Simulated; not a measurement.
A structure of (Ta,Nb)Si2 alloy cell Nb2TaSi6 (CrSi2 (C40) type start) off equilibrium:

```
CELL_PARAMETERS angstrom
      4.82150     0.00051     0.00002
     -2.41027     4.17537     6.59489
     -2.41116    -4.17575     6.59481
ATOMIC_POSITIONS crystal
  Ta 0.83471 0.33303 0.83440
  Nb 0.33297 0.83428 0.33301
  Ta 0.74861 0.25035 0.24889
  Nb 0.25030 0.74920 0.75053
  Nb 0.66622 0.66630 0.16726
  Nb 0.16722 0.16686 0.66611
  Si 0.75049 0.58660 0.91348
  Si 0.25103 0.09109 0.40960
  Si 0.15846 0.83508 0.99763
  Si 0.66134 0.33614 0.49806
  Si 0.32481 0.16538 0.00054
  Si 0.82499 0.66162 0.50461
  Si 0.24988 0.40984 0.09055
  Si 0.74981 0.91317 0.58733
  Si 0.17320 0.49825 0.33485
  Si 0.67388 0.99755 0.83615
  Si 0.34284 0.50144 0.66527
  Si 0.83925 0.00380 0.16173
```

All values below come from PBE (plane waves to 420 eV, PAW). Scalar-relativistic, without spin–orbit coupling; the runs are not spin-polarised. Its k-point mesh 7×5×5, Fermi–Dirac width 0.05 eV.

Question: What forces act on the atoms (eV/Å, in the order given), and what is the pressure?

Answer: 
```tsv
atom	Fx	Fy	Fz
Ta1	-0.084	0.054	-0.026
Nb2	0.045	-0.045	-0.014
Ta3	0.079	-0.035	0.026
Nb4	-0.023	0.026	-0.025
Nb5	0.047	0.010	-0.039
Nb6	-0.045	-0.004	0.042
Si7	-0.062	0.393	0.058
Si8	-0.059	0.098	-0.053
Si9	-0.210	0.169	0.022
Si10	-0.256	0.110	-0.042
Si11	-0.219	-0.228	-0.012
Si12	-0.207	0.065	0.047
Si13	0.054	-0.130	0.040
Si14	0.038	-0.342	-0.040
Si15	0.245	-0.150	0.069
Si16	0.220	-0.143	-0.093
Si17	0.169	0.241	0.023
Si18	0.267	-0.089	0.014
```

Pressure: -0.31 GPa.
